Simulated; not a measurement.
BAs: electrons 2.0×10^21 cm⁻³

Start from BAs in the zinc blende structure (space group F-43m, No. 216; a = 4.8093 Å).

Modification: 0.0556 electrons added to each cell, a density of 2.0×10^21 cm⁻³, with a uniform compensating background at fixed cell and a 300 K Fermi–Dirac width.

Level of theory: DFT with PBE, PAW potentials and a 420 eV plane-wave cutoff, no spin-orbit coupling. Γ-centred 27×27×27 mesh, Fermi–Dirac width 0.0259 eV.

| quantity | base | changed | shift |
|---|---|---|---|
| gap between the host's bands | 1.21 eV | 1.18 eV | -0.02 eV (from unrounded gaps) |
| gap character | indirect, Γ → a point along ⟨100⟩, about 1.1 Å⁻¹ from Γ | indirect, Γ → a point along ⟨100⟩, about 1.1 Å⁻¹ from Γ | – |
| valley order (the lowest conduction-band minima on the path, energy above the VBM, named in the base's zone) | a point along ⟨100⟩, about 1.1 Å⁻¹ from Γ 1.21 eV; L along ⟨111⟩ 2.57 eV | a point along ⟨100⟩, about 1.1 Å⁻¹ from Γ 1.19 eV; L along ⟨111⟩ 2.56 eV | – |
| Fermi level relative to the doped band's edge (positive inside the band; to 0.05 eV) | – | +0.40 eV | – |

Final structure:

```
BAs
1.0
    0.00000     2.40467     2.40467
    2.40467     0.00000     2.40467
    2.40467     2.40467     0.00000
As B
1 1
Direct
  0.75000   0.75000   0.75000
  0.00000   0.00000   0.00000
```
Cell charge -0.055619.

Cost of the whole job for the changed cell (relaxation, final SCF and bands): around 40 core-seconds (rough).

Charged cell with a jellium background: band edges are those of the host's band count, energies are not comparable with the neutral cell, and many-body gap narrowing is missing. No phonon test of stability was made.
